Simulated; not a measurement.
```
CELL_PARAMETERS angstrom
      0.01111     2.73076     2.73076
      2.73076     0.01111     2.73076
      2.73076     2.73076     0.01111
ATOMIC_POSITIONS crystal
  Si 0.24975 0.24975 0.24975
  Si 0.00025 0.00025 0.00025
```

Level of theory: r2SCAN with spin-orbit coupling, rigid bands (plane waves, PAW). Condition of this run: uniaxial stress along [111] of -1 GPa (compression positive) (the target of the relaxation). How the cell was made: cell and atoms relaxed with r2SCAN, then loaded as said.

Question: Predict the electron conductivity mass (n e² τ/σ_xx) at 300 K along x, a cubic axis.

Answer: 0.28 mₑ, and the same along y and z. The stress makes electrons somewhat lighter along [111] than across it.

Question: What conductivity effective mass do dilute holes have at 300 K, again from σ_xx?

Answer: 0.34 mₑ, and the same along y and z. This hides a strong anisotropy: holes are much heavier along [111] than across it.

Question: And the band gap?

Answer: 0.74 eV at this level; semilocal functionals usually fall short of the measured gap.

Rigid bands, one relaxation time for all states, no polarons.
